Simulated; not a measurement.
Hg3S2F2 (I2₁3, No. 199, 14 atoms in the cell; start COD 1528807) was calculated with r²SCAN (plane waves, PAW).

Numerical settings: plane-wave cutoff 560 eV, 6×6×6 k mesh, Fermi–Dirac smearing 0.01 eV, scalar-relativistic PAW data made under PBE.

Cell (relaxed at this level):

```
Hg3F2S2
1.0
   -4.09106     4.09106     4.09106
    4.09106    -4.09106     4.09106
    4.09106     4.09106    -4.09106
F S Hg
4 4 6
Direct
  0.06593   0.06593   0.06593
  0.50000   0.00000   0.43407
  0.43407   0.50000   0.00000
  0.00000   0.43407   0.50000
  0.57745   0.57745   0.57745
  0.50000   0.00000   0.92255
  0.92255   0.50000   0.00000
  0.00000   0.92255   0.50000
  0.25000   0.57783   0.32783
  0.75000   0.92217   0.17217
  0.32783   0.25000   0.57783
  0.17217   0.75000   0.92217
  0.57783   0.32783   0.25000
  0.92217   0.17217   0.75000
```

### Question
Predict the band gap.

### Answer

band gap: 2.42 eV (on the SCF k mesh)

Note: the relaxation could not lower the start's symmetry, so the cell can be a saddle point above a distorted one.

Spin–orbit coupling is not included.

Static lattice: no zero-point or thermal effects.

It cost about 23 core-minutes (a rough figure) of CPU time.
